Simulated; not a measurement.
Start from AlAs in the zinc blende structure (space group F-43m, No. 216).

```yaml
crystal:
  lattice:
    - [0.00000, 2.83826, 2.83826]
    - [2.83826, 0.00000, 2.83826]
    - [2.83826, 2.83826, 0.00000]
  atoms:
    - { symbol: As, position: [0.75000, 0.75000, 0.75000] }
    - { symbol: Al, position: [0.00000, 0.00000, 0.00000] }
```

The other end (x = 1) is GaAs in the zinc blende structure (space group F-43m, No. 216): 22.73 Å³/atom, gap 0.97 eV.

Calculations: r2SCAN/PAW, no SOC, earlier PAW set.

For the base:

| Quantity | Result |
|---|---|
| Valence-band top at Γ | 0.00, 0.00, 0.00 eV |
| Electron mass | 0.82 mₑ along k, 0.24 mₑ across (at X) |

Perturbation: a fraction x = 0.75 of the Al sites is given to Ga, ordered in a cell of 8 atoms (starting symmetry P-4m2) and fully relaxed.

Starting cell:

```yaml
crystal:
  lattice:
    - [0.00000, -2.83415, -2.83415]
    - [0.00000, -2.83415, 2.83415]
    - [-11.33662, 0.00000, 0.00000]
  atoms:
    - { symbol: As, position: [0.50000, 0.00000, 0.62500] }
    - { symbol: As, position: [0.00000, 0.50000, 0.37500] }
    - { symbol: As, position: [0.50000, 0.00000, 0.12500] }
    - { symbol: As, position: [0.00000, 0.50000, 0.87500] }
    - { symbol: Ga, position: [0.00000, 0.00000, 0.00000] }
    - { symbol: Ga, position: [0.50000, 0.50000, 0.75000] }
    - { symbol: Al, position: [0.00000, 0.00000, 0.50000] }
    - { symbol: Ga, position: [0.50000, 0.50000, 0.25000] }
```

Predict the new valence-band top at Γ, electron mass, deviation of the volume from the linear and mean first-shell distances.

The valence-band top at Γ (three highest levels, from the VBM) goes from 0.00, 0.00, 0.00 eV to 0.00, 0.00, -0.01 eV; the electron mass changes from 0.82 mₑ along k, 0.24 mₑ across (at X) to 0.082 mₑ along c, 0.073 mₑ across (at Γ); the deviation of the volume from the linear (Vegard-type) interpolation amounts to 0.0 %; the mean first-shell distances amounts to Al–As 2.454 Å (end compound 2.458 Å), Ga–As 2.455 Å (end compound 2.453 Å).

These are small ordered cells, not random alloys; other orderings at the same x differ. Masses are band curvatures over ±0.01 Å⁻¹ around the edge. Along k means along the line from Γ to the band edge. No phonon test of stability was made.
